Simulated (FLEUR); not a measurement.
```xyz
2
Lattice="0.0000 3.0600 3.0600 3.0600 0.0000 3.0600 3.0600 3.0600 0.0000" Properties=species:S:1:pos:R:3 pbc="T T T"
Pb     0.0000     0.0000     0.0000
Se     3.0600     3.0600     3.0600
```

Computed with PBE, all-electron FLAPW (FLEUR), scalar-relativistic valence with spin-orbit coupling in second variation run with FLEUR.

The set-up and first iterations of a FLEUR log for PbSe (Fm-3m, 2 atoms in the cell):

```
      Welcome to FLEUR        (www.flapw.de)
      MaX-Release 8.1          (www.max-centre.eu)

 ========== k-point set info ==========
 Selected k-point list: default-1
 k-point list type: mesh
 6 x 6 x 6
 Number of k points: 36

 ------------Calculation Setup---------------------------
           1           2           3           4           6           9          12          18          36
 Number of basis functions:          378
 Iteration:     1   Distance:       6.11291433 me/bohr^3
 Iteration:     2   Distance:       5.54402108 me/bohr^3
 Iteration:     3   Distance:       2.63832926 me/bohr^3
 Iteration:     4   Distance:       1.40225035 me/bohr^3
 Iteration:     5   Distance:       0.93445205 me/bohr^3
```

The run may take up to 60 iterations, and counts as converged once the distance falls below 0.00001 me/bohr^3.

Question: How does the run end?

Answer: The run ended unconverged after 60 iterations. The distance stalls near 0.00025 me/bohr^3, above the threshold, so the last values are not those of a converged run. The line "Run finished successfully" only says that the program ended normally. The log goes on:

```
   [... 51 lines left out ...]
 Iteration:    57   Distance:       0.00025043 me/bohr^3
 Iteration:    58   Distance:       0.00025043 me/bohr^3
 Iteration:    59   Distance:       0.00025049 me/bohr^3
 Iteration:    60   Distance:       0.00025067 me/bohr^3
 Run finished successfully
 Stop message:
   all done

[file out, last iteration]
             iter=     60
[...]
          total density-effective poten   -4.1206856142E+04
          total charge density-energy d   -4.7840427200E+02
 Updated energy parameters for spin:           1
[...]
 fermi energy and band-weighting factors:
   [... 9 lines left out ...]

[...]
FERMIE:
          first approx. to ef    (T=0)  :   0.241254 htr   (energy of the highest occ. eigenvalue)
          number of occ. states  (T=0)  :       1080
          first approx. to seigv (T=0)  : -36.634161 htr
          sum of weights of occ. states :  30.000000
          sum of semicore charge        :   0.000000 e
FERHIS:  Fermi-Energy by histogram:
          bandgap                     :   0.011080 htr
          charge neutrality (T=0)     :   0.000000    (zero if the highest occ. eigenvalue is "entirely" occupied)
          no eigenvalues within 8 tkb of ef reverts to the t=0 k method.
   [... lines left out ...]
 Direct bandgap for spin            1 :    1.1080487291225155E-002  Htr
 ---->    free energy=                    -23358.9381646830 htr
   [... lines left out ...]
                       FX_TOT= 0.000000 FY_TOT= 0.000000 FZ_TOT= 0.000000
 TOTAL FORCE FOR ATOM TYPE=  2  X=  5.783   Y=  5.783   Z=  5.783
                       FX_TOT= 0.000000 FY_TOT= 0.000000 FZ_TOT= 0.000000
No new postions, force convergence required= 0.00001; max force distance= 0.00000
---->    distance of charge densities for spin  1                 it=   60:     0.000251 me/bohr**3
GENERALIZED ANDERSON MIXING: alpha=   0.05000 History-length=59
     ******* it= 60  is completed********
```

The starting cell has typed, rounded lattice constants, without a prior relaxation at this level. Values depend on the basis (sphere radii, cutoffs, local orbitals), which need not be converged.

The run was DFT, PBE, all-electron FLAPW (FLEUR), scalar-relativistic valence with spin-orbit coupling in second variation. Main settings of its input:

- Kmax: 3.8 1/bohr
- GmaxXC: 13.3 1/bohr
- xcFunctional: pbe
- jspins: 1
- l_soc: T
- mode: hist
- fermiSmearingEnergy: 0.00036749 Htr
- mesh (inpgen div1-3): 6 6 6
- inpgen gamma flag: true
- Gmax: 13.3 1/bohr
- numbands: 0
- maxIterBroyd: 99

These are the values that this program gave, and no reference: the default basis lacks the next d shell.
